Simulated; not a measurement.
## Harmonic thermodynamics of AlSb in the zinc blende structure

Per mole of formula units at the relaxed static volume; finite displacements on a 6×6×6 mesh, PBE density-functional theory (plane waves, PAW), k mesh 6×6×6; sums on an interpolated 12×12×12 mesh. Dynamical quadrupoles are not included, which affects long acoustic waves in this non-centrosymmetric crystal. Zero-point energy 6.80 kJ/mol.

| T (K) | F_vib (kJ/mol) | S (J/mol/K) | C_V (J/mol/K) |
|---|---|---|---|
| 100 | 5.78 | 24.6 | 28.5 |
| 150 | 4.21 | 37.9 | 36.9 |
| 200 | 2.02 | 49.2 | 41.5 |
| 250 | -0.69 | 58.8 | 44.2 |
| 300 | -3.84 | 67.0 | 45.8 |
| 400 | -11.24 | 80.5 | 47.5 |
| 600 | -29.41 | 100.0 | 48.8 |
| 800 | -50.89 | 114.1 | 49.2 |
| 1000 | ___ | ___ | ___ |

Task: Complete the blanks.

Result: 
- 1000, F_vib (kJ/mol): -74.85
- 1000, S (J/mol/K): 125.1
- 1000, C_V (J/mol/K): 49.5

Whether this phase is the stable one at each condition was not tested.

The program is a code for electronic structure.
